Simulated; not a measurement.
An input (PBE, PAW, 420 eV (no spin-orbit coupling)):

Input:
```yaml
crystal:
  lattice:
    - [0, 1.7517326279, 1.7517326279]
    - [1.7517326279, 0, 1.7517326279]
    - [1.7517326279, 1.7517326279, 0]
  atoms:
    - { symbol: N, position: [0, 0, 0] }
    - { symbol: B, position: [0.5, 0.5, 0.5] }
basis: { ecutwfc: 420, ecutrho_ratio: 4, xc_grid: 2, fft_grid_basis: typed }
kpoints: { mp_grid: { grid: [16, 16, 16] } }
hamiltonian:
  xc: pbe
  dispersion: none
  pseudopotentials: { kind: paw }
scf: { occupations: { method: fermi_dirac, width: 0.05 } }
relax: { f_tol: 0.01, max_steps: 60, cell: { stress_tol: 0.02, p_target: 0.3 } }
output: { forces: true, stress: true }
checkpoint: { write: state.ck, write_every: 1000 }
```

Problem. Which symmetry and how many k-points will the program report, and about how many plane waves at Γ?

Solution. Space group Fm-3m (ITA 225) with 48 operations, k-points 145 of 4096, and 181 plane waves at Γ.

Load acts through the strain it causes; cell and atoms are relaxed under it. Stability against distortions was not tested. The cell was made from BN in the rock salt structure (space group Fm-3m, No. 225; a hypothetical phase, not in the database extracts checked) by this change: pressure 0.3 GPa.
